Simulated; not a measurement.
Start of a relaxation of (Al,Ga,In)As alloy cell Al9Ga4In3As16 (zinc blende start), prepared with a machine-learned potential:

```xyz
32
Lattice="-5.8229 5.8224 5.8228 5.8226 -5.8222 5.8224 5.8230 5.8223 -5.8226" Properties=species:S:1:pos:R:3 pbc="T T T"
Al     5.8202     2.9248    -2.8808
Al     5.8684     0.0240    -0.0360
In     5.8524    -2.9096     2.9078
Al     2.9100     5.8463    -2.9350
In    -0.0120     0.0041     0.0427
Ga     2.9415     2.9076     0.0057
Al     2.8877     0.0040     2.9678
Ga     5.7894     2.8682     2.8706
Al     2.8639    -2.8713     5.8513
Ga    -0.0314     5.8297     0.0059
Al     0.0052     2.9462     2.9252
Al     2.8891     5.7599     2.9026
Al     0.0043    -0.0384     5.8080
Al     2.9117     2.9243     5.7941
Ga    -2.8561     5.8498     2.8853
In    -2.9027     2.8694     5.8243
As     1.4524    -1.4606     4.3641
As     7.2866     1.4467     1.4487
As     1.5495     4.4603    -1.3663
As    -1.3531     1.3627     4.2732
As     1.5399     1.5506     1.5539
As     4.3719     4.3883     1.4531
As     4.3579     1.4614     4.3758
As    -4.3732     4.3673     4.1915
As    -1.4448     4.3332     1.4464
As     1.3617     7.1966     1.5605
As     1.4497     4.3576     4.3762
As     4.1740    -4.3596     4.3671
As     1.5344     1.3691     7.1646
As     4.2731     4.2583    -4.2735
As     4.3842     1.4600    -1.4506
As     4.3668    -1.2605     1.4468
```

Computed with PBE (plane waves to 420 eV, PAW). No spin–orbit coupling. Its k-point mesh 3×3×3, Fermi–Dirac width 0.01 eV.

Held fixed: nothing of the cell; free forces relaxed under 0.03 eV/Å.

**Question.** What does it relax into, and how much energy is released?

**Answer.** The energy falls by 0.062 eV, and the end has space group P1.

```xyz
32
Lattice="-5.8125 5.8139 5.8125 5.8149 -5.8142 5.8152 5.8125 5.8142 -5.8128" Properties=species:S:1:pos:R:3 pbc="T T T"
Al     5.7818     2.8831    -2.8586
Al     5.8293     0.0466    -0.0141
In     5.8439    -2.8833     2.9062
Al     2.9142     5.8149    -2.9016
In    -0.0297     0.0020     0.0341
Ga     2.9557     2.9369     0.0283
Al     2.9147     0.0527     2.9491
Ga     5.7974     2.8893     2.8558
Al     2.8579    -2.8890     5.8277
Ga    -0.0189     5.8150     0.0298
Al     0.0289     2.9302     2.9105
Al     2.8530     5.7683     2.9173
Al     0.0298    -0.0512     5.7800
Al     2.9088     2.8826     5.7960
Ga    -2.8626     5.8079     2.8470
In    -2.9061     2.8753     5.7884
As     1.4601    -1.4665     4.3353
As     7.2765     1.4465     1.4525
As     1.5367     4.4478    -1.3557
As    -1.3413     1.3694     4.2727
As     1.5340     1.5453     1.5269
As     4.3736     4.3913     1.4583
As     4.3838     1.4695     4.3730
As    -4.3722     4.3700     4.1964
As    -1.4415     4.3191     1.4363
As     1.3656     7.2028     1.5465
As     1.4383     4.3487     4.3943
As     4.1849    -4.3495     4.3520
As     1.5170     1.3704     7.1662
As     4.2676     4.2500    -4.2714
As     4.3470     1.4486    -1.4419
As     4.3507    -1.2771     1.4423
```
